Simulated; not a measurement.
Starting structure for Co on monolayer 1H WS2, one in a 3x3 cell, started at the site 'over W at depth 1.6 Å'.

Host crystal: monolayer 1H WS2, with a band gap (PBE, scalar-relativistic without spin-orbit coupling).

```
CELL_PARAMETERS angstrom
      9.56220     0.00000     0.00000
     -4.78110     8.28111     0.00000
      0.00000     0.00000    22.50000
ATOMIC_POSITIONS crystal
  W  0.11111 0.22222 0.50000
  W  0.11111 0.55556 0.50000
  W  0.11111 0.88889 0.50000
  W  0.44444 0.22222 0.50000
  W  0.44444 0.55556 0.50000
  W  0.44444 0.88889 0.50000
  W  0.77778 0.22222 0.50000
  W  0.77778 0.55556 0.50000
  W  0.77778 0.88889 0.50000
  S  0.22222 0.11111 0.56983
  S  0.22222 0.44444 0.56983
  S  0.22222 0.77778 0.56983
  S  0.55556 0.11111 0.56983
  S  0.55556 0.44444 0.56983
  S  0.55556 0.77778 0.56983
  S  0.88889 0.11111 0.56983
  S  0.88889 0.44444 0.56983
  S  0.88889 0.77778 0.56983
  S  0.22222 0.11111 0.43017
  S  0.22222 0.44444 0.43017
  S  0.22222 0.77778 0.43017
  S  0.55556 0.11111 0.43017
  S  0.55556 0.44444 0.43017
  S  0.55556 0.77778 0.43017
  S  0.88889 0.11111 0.43017
  S  0.88889 0.44444 0.43017
  S  0.88889 0.77778 0.43017
  Co 0.11111 0.22222 0.63650
```

Computed with PBE (plane waves to 420 eV, PAW).

Model: 28-atom slab, 2x2x1 mesh, Fermi-Dirac 0.01 eV, dipole correction, 1 atoms held, the rest relaxed; no symmetry held; spin-polarised, no spin-orbit, no U, no dispersion correction. Held atoms (counted from 1): 5.

Task: Which atoms move most when this structure relaxes, how far, and what energy is gained?

Result: the energy falls by 0.96 eV. The run ends with a moment of 1.0 μB a cell. At the end it is bonded to 3 S + W. In PBE it is, or lies within 0.03 eV of, the lowest of the starts that converged. Moves over a fifth of the largest (Å, atoms counted from 1):…

```tsv
atom	Δx	Δy	Δz
Co28	-0.02	-0.04	-0.52
S16	-0.09	-0.01	0.07
```

Path of the relaxation:

```csv
step,E − E_final (eV),largest force component (eV/Å)
1,0.956,1.285
2,0.754,2.694
3,0.330,1.954
4,0.036,0.820
6,0.000,0.036
7,0.000,0.014
```
